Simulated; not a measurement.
**A computed series for VN: alloy series**

Base system: VN in the rock salt structure (space group Fm-3m, No. 225).

```xyz
2
Lattice="0.0000 2.0585 2.0585 2.0585 0.0000 2.0585 2.0585 2.0585 0.0000" Properties=species:S:1:pos:R:3 pbc="T T T"
N      0.0000     0.0000     0.0000
V      2.0585     2.0585     2.0585
```

The other end (x = 1) is TaN in the rock salt structure (space group Fm-3m, No. 225): 10.77 Å³/atom, gap zero; this end may not be an ambient phase.

Ta replaces a fraction x of V; each row is one arrangement (x, atoms in the cell, starting space group or random), fully relaxed.

Calculations: PBE (PAW; 420 eV plane waves; scalar-relativistic without spin-orbit coupling), earlier PAW set.

Notes on the quantities. mixing energy: to 0.01 eV only: unlike meshes or grids.

```
change                         shortest interatomic distance  mixing energy
-----------------------------  -----------------------------  -------------
base                                                 2.058 Å              –
x(Ta) = 0.25, 8 atoms, Pm-3m                         2.107 Å  -0.01 eV/atom
x(Ta) = 0.25, 8 atoms, I4/mmm                        2.073 Å  -0.02 eV/atom
x(Ta) = 0.25, 8 atoms, R-3m                          2.069 Å  +0.01 eV/atom
x(Ta) = 0.333, 6 atoms, Immm                         2.034 Å  -0.02 eV/atom
x(Ta) = 0.333, 6 atoms, P-3m1                        2.071 Å  +0.01 eV/atom
x(Ta) = 0.667, 6 atoms, Immm                         2.125 Å  -0.03 eV/atom
```

Other magnetic orders, which the real material may have, were not ruled out. Each cell is one ordered arrangement of few atoms, which overstates ordering effects compared with a random alloy. Whether these cells are dynamically stable was not tested. Starting moments died away, wholly or in part, for x(Ta) = 0.25, 8 atoms, Pm-3m, the base, x(Ta) = 0.25, 8 atoms, I4/mmm and x(Ta) = 0.25, 8 atoms, R-3m and more; another magnetic solution may exist. Spin-polarised in the final run: the I4/mmm cell at x(Ta) = 0.25 and the Immm cell at x(Ta) = 0.667; the other runs are not. This is not the structure that TaN has at room temperature and ambient pressure.
